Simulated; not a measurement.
Three (10-10) junctions of the wurtzite type, all on the lattice of GaN.

Plane-wave PAW runs of the program at 420 eV without spin–orbit coupling: superlattices relaxed at PBE give the line-up of the potential, and HSE06 the edges of the strained bulks, on coarser meshes and at the points of PBE's edges. Conduction edges are the lowest valleys, and lattices are PBE's, which mostly lie over measured ones. Materials are held in the type named, stable or not, and perovskites are cubic and untilted by symmetry.

| junction | valence offset (eV) | conduction offset (eV) |
|---|---|---|
| GaN less AlN | +0.64 | -1.19 |
| ZnO less GaN | -0.81 | -1.32 |

Question: What does the direct junction give for ZnO less AlN, and how well does transitivity hold?

Answer: Valence -0.49 eV and conduction -2.84 eV. The two steps sum to -0.17 eV for the valence edge, so the direct junction departs by -0.32 eV. The bulk edges cancel in the sum, so the departure lies in the three line-ups (interface dipoles, layer thickness, mesh).
